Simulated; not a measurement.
**TiS2, response to strain**

The parent structure is TiS$_{2}$ in the CdI2 type structure (space group P-3m1, No. 164; a = 3.2972 Å, c = 5.3370 Å; layered, stacked along the Cartesian z axis; relaxed with 0.1 eV smearing). Axes: x lies along a and z along c of the hexagonal cell.

Strains are applied to the cell and any free atomic positions relax; under biaxial strain the out-of-plane vector relaxes too; under stress the whole cell relaxes.

All numbers come from PBEsol-D3(BJ), PAW, 420 eV (scalar-relativistic without spin-orbit coupling).

Notes on the quantities. pressure: mean of the normal stresses, compression positive.

| variant | pressure | volume per atom |
|---|---|---|
| base | 0.0 GPa | 16.75 Å³ |
| biaxial strain +1.52 %, plane normal [001], relaxed out of plane | -1.8 GPa | 17.16 Å³ |
| isotropic strain +1.90 % | -3.0 GPa | 17.72 Å³ |
| isotropic strain +3.98 % | ? | 18.83 Å³ |
| uniaxial strain ε_yy = −3.20 % | 2.4 GPa | 16.21 Å³ |
| uniaxial strain ε_zz = +1.07 % | ? | 16.93 Å³ |
| uniaxial strain ε_zz = +3.84 % | -1.2 GPa | 17.39 Å³ |
| tensor shear ε_yz = +1.59 % | 0.1 GPa | 16.74 Å³ |
| uniaxial stress, 0.5 GPa tension along z | – | ? |
| uniaxial stress, 3 GPa tension along z | – | 17.43 Å³ |

**Question.** What belongs in the blanks?

**Answer.** 
- isotropic strain +3.98 %, pressure: -5.4 GPa
- uniaxial strain ε_zz = +1.07 %, pressure: -0.4 GPa
- uniaxial stress, 0.5 GPa tension along z, volume per atom: 16.83 Å³

Stability under load was not tested beyond the relaxation. All final runs are without spin polarisation.
